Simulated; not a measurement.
# OH on monolayer 1H WS2, one in a 3x3 cell, started at the site 'over W at depth 1.6 Å'

Host crystal: monolayer 1H WS2, with a band gap (PBE, scalar-relativistic without spin-orbit coupling).

The numbers are results of r2SCAN, at the PBE geometry and the start's symmetry (plane waves to 500 eV, PAW), not measurements.

Set-up: 29 atoms; mesh 2x2x1; 0.01 eV smearing; dipole correction on; single point; no symmetry held, on the structure that PBE left; spin-polarised, ending with about 1.0 μB a cell; orders that need a larger cell were not tried, no spin-orbit, no U, no dispersion correction. The program's check for a lower electronic state was not made. At the end it is bonded to S. In PBE it is, or lies within 0.03 eV of, the lowest of the starts that converged; the order may differ at this level.

```yaml
adsorption energy against H2O(g) − ½ H2(g) at the same level: 2.62 eV
change_of_the_step_from_the_bottom_to_the_top_vacuum_level_against_the_clean_slab: 0.052 eV
height of the binding atom over the mean of the host atoms within 0.3 Å of the top one: 1.867 Å
magnetic_moment_of_the_cell: 1.00 μB
nearest_host_atoms_of_the_binding_atom: S at 1.99 Å, S at 3.13 Å, S at 3.40 Å
note: in the relaxation the adsorbate left its starting site by 1.3 Å
cost: roughly 5 core-minutes
```

A negative adsorption energy means that the adsorbate is more stable on the surface than in its reference.
